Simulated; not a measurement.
The reference is NbN in the rock salt structure (space group Fm-3m, No. 225).

```
NbN
1.0
    0.00000     2.20563     2.20563
    2.20563     0.00000     2.20563
    2.20563     2.20563     0.00000
N Nb
1 1
Direct
  0.00000   0.00000   0.00000
  0.50000   0.50000   0.50000
```

The values are results of r2SCAN, PAW, 500 eV (no SOC), not measurements.

For the base:

| Item | Result |
|---|---|
| Pressure | 0.0 GPa |
| Band gap | zero |

Modification: the cell is scaled by 0.9837 in all directions; the atoms relax in the strained cell.

Question: How does this affect the energy relative to the base, pressure and band gap?

Answer: The energy goes up by 27 meV/atom; the pressure goes from zero to 17.7 GPa; the band gap remains zero.

No phonon test of stability was made. All final runs are without spin polarisation.
